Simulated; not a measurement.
Base system: SnO₂ in the rutile structure (space group P4_2/mnm, No. 136; a = 4.828 Å, c = 3.238 Å). Axes: x, y, z lie along a, b, c of the conventional cell.

Structures relaxed with PBE (PAW; 420 eV plane waves; scalar-relativistic without spin-orbit coupling), earlier PAW set.

Base:

Simulated powder pattern, Mo Kα, λ = 0.71073 Å (kinematic, ideal powder, no thermal factors, no anomalous dispersion; the 10 strongest lines at most, above 2 %, up to 2θ = 40°):

```tsv
2θ (°)	I/Imax (%)	hkl
11.95	100	(110)
15.19	83	(101)
16.93	24	(200)
22.82	76	(211)
24.03	19	(220)
26.92	18	(310)
28.12	19	(112)
28.55	24	(301)
33.38	16	(321)
37.66	14	(411)
```

After one change:

Simulated powder pattern, Mo Kα, λ = 0.71073 Å (kinematic, ideal powder, no thermal factors, no anomalous dispersion; the 10 strongest lines at most, above 2 %, up to 2θ = 40°):

```csv
2θ (°),I/Imax (%)
12.00,100
15.11,42
15.25,42
16.75,13
22.73,39
23.01,38
24.13,19
28.08,19
28.29,13
28.97,12
```

Task: What was done to the base?
(A) biaxial strain −4.06 %, plane normal [001], relaxed out of plane
(B) uniaxial strain ε_yy = +1.40 %
(C) uniaxial stress, 2 GPa compression along x
(D) uniaxial stress, 1 GPa compression along x

Result: C, uniaxial stress, 2 GPa compression along x. Its volume per atom is 12.51 Å³ against 12.58 Å³, and its space group is Pnnm (No. 58).

Beyond what the load breaks, stability against distortions was not tested. The base started in Pnnm and relaxed to P4_2/mnm at this level.
